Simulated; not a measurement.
Several settings converged on a (110) slab of CsPbI3 (cut from a parent of space group no. 221; 10 atoms in the cell)

```yaml
crystal:
  lattice:
    - [6.25855, 0.00000, 0.00000]
    - [0.00000, 8.85093, 0.00000]
    - [0.00000, 0.00000, 20.63819]
  atoms:
    - { symbol: Cs, position: [0.00000, 0.66197, 0.44639] }
    - { symbol: Pb, position: [0.50000, 0.16197, 0.44639] }
    - { symbol: I, position: [0.50000, 0.91197, 0.33918] }
    - { symbol: I, position: [0.50000, 0.41197, 0.33918] }
    - { symbol: I, position: [0.00000, 0.16197, 0.44639] }
    - { symbol: Cs, position: [0.00000, 0.16197, 0.66082] }
    - { symbol: Pb, position: [0.50000, 0.66197, 0.66082] }
    - { symbol: I, position: [0.50000, 0.41197, 0.55360] }
    - { symbol: I, position: [0.50000, 0.91197, 0.55360] }
    - { symbol: I, position: [0.00000, 0.66197, 0.66082] }
```

Base method: PBE (plane waves, PAW).

Base settings: basis.ecutwfc = 30.9 Ry; kpoints.mp_grid.grid = 2 2 1; hamiltonian.xc = pbe; hamiltonian.pseudopotentials = {kind: paw} (the program's default PAW files); scf.occupations.method = fermi_dirac; scf.occupations.width = 0.0007 Ry.

The count of work is k-points × plane waves × bands × iterations; it is no time. Core times come from one kind of shared machine, to one figure; runs under 30 s give none.

**The vacuum**

The mesh stays at the base's, so the ladder's end is converged at best in this setting alone.

Only quantities that move along the ladder and can be compared are tabulated; the gap is left out on so coarse a mesh.

```csv
vacuum between outermost atoms (Å),free energy less the last step's (meV/atom),largest difference of a force vector from the last step's (eV/Å),count of work / last
3.0,-149.00,1.242,0.18
4.0,-105.58,0.702,0.19
5.0,-75.84,0.461,0.24
6.0,-57.36,0.332,0.26
7.0,-45.21,0.253,0.28
8.0,-36.71,0.200,0.30
10.0,-25.57,0.134,0.34
12.0,-18.64,0.096,0.42
14.0,-13.92,0.071,0.61
17.0,-9.13,0.046,0.65
20.0,-5.88,0.029,0.73
25.0,-2.31,0.011,0.86
30.0,0.00,0.000,1.0
```

State of the free energy at the end of the ladder: still drifting one way, by 5.9 meV/atom over the last two steps, so the last step is no safe reference.

Smallest vacuum between outermost atoms (Å) that holds the forces within 0.02 eV/Å: not settled: the last two steps still differ by 0.011 eV/Å, over half the tolerance, so the ladder does not show it.

**The k-point mesh**

Only quantities that move along the ladder and can be compared are tabulated.

```tsv
kpoints.mp_grid.grid	free energy less the last step's (meV/atom)	largest difference of a force vector from the last step's (eV/Å)	gap on the mesh (eV)	count of work / last	core time / last (rough)
1 1 1	-220.26	0.182	0.647	0.042	–
2 1 1	92.17	0.162	0.566	0.11	–
2 2 1	47.93	0.127	0.507	0.22	–
3 2 1	-8.17	0.043	0.684	0.17	0.2
4 3 1	2.74	0.019	0.433	0.28	0.2
5 4 1	-0.74	0.008	0.653	0.38	0.4
6 5 1	0.25	0.003	0.427	0.55	0.4
7 5 1	-0.08	0.002	0.622	0.50	0.5
9 6 1	-0.01	0.000	0.553	0.83	0.7
10 7 1	0.00	0.000	0.424	1.0	1
```

Coarsest kpoints.mp_grid.grid that holds the free energy within 1 meV/atom of the last step, with all finer ones: 5 4 1, at 0.38 of the last step's count of work and about 0.4 of the last step's time; the step before is off by 2.7 meV/atom.

Coarsest kpoints.mp_grid.grid that holds the forces within 0.01 eV/Å of the last step, with all finer ones: 5 4 1, at 0.38 of the last step's count of work and about 0.4 of the last step's time; the step before is off by 0.019 eV/Å.

The gap on the mesh jumps up and down from mesh to mesh; it is no smooth measure of convergence.

On the base run: the starting cell has typed, rounded lattice constants, without a prior relaxation at this level. The slab is cut from that crystal, and its faces are unrelaxed. Its lattice was rescaled by up to half a per cent. Spin-orbit coupling is off. Spin polarisation is off, though cut faces can carry moments; a gap of a slab can lie between surface states. The two faces of this cut differ, and no dipole correction was used. In the base run, forces exceed 1 eV/Å. Another mesh or the band path of this cell gives a smaller gap, so this value is not converged in the mesh.

Left out of this page: 1 run of the series outside the window shown, repeating another row's setting, or not comparable.

Keys are those of the program.
